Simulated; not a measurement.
System: rutile NiF₂. Method: PBEsol (PAW).

Settings: plane-wave cutoff 520 eV, 8×8×12 k mesh (along the axes of the cell as run), Fermi–Dirac smearing 0.01 eV, spin-polarised with parallel moments, scalar-relativistic PAW data made under PBE.

The cell is scaled about its equilibrium volume:

Shape and atoms are relaxed at each volume.

```csv
V (Å³/atom),P (GPa),direct gap at Γ (eV),c (Å),a (Å)
10.509,5.54,0.494,3.050,4.547
10.728,2.61,0.488,3.061,4.585
10.947,0.00,0.483,3.073,4.623
11.165,-2.30,0.477,3.084,4.661
11.384,-4.34,0.471,3.094,4.699
```

A straight line through the gaps at Γ against ln V gives a volume deformation potential dE_g(Γ)/d ln V of -0.3 eV: the gap at Γ widens under compression.

Note: the magnetic order was assumed, not searched for or taken from measurement; without U or exact exchange, gaps and moments of open d shells tend to come out too small; the bulk modulus comes from volumes at which shape and atoms were relaxed.

The program is a first-principles code.
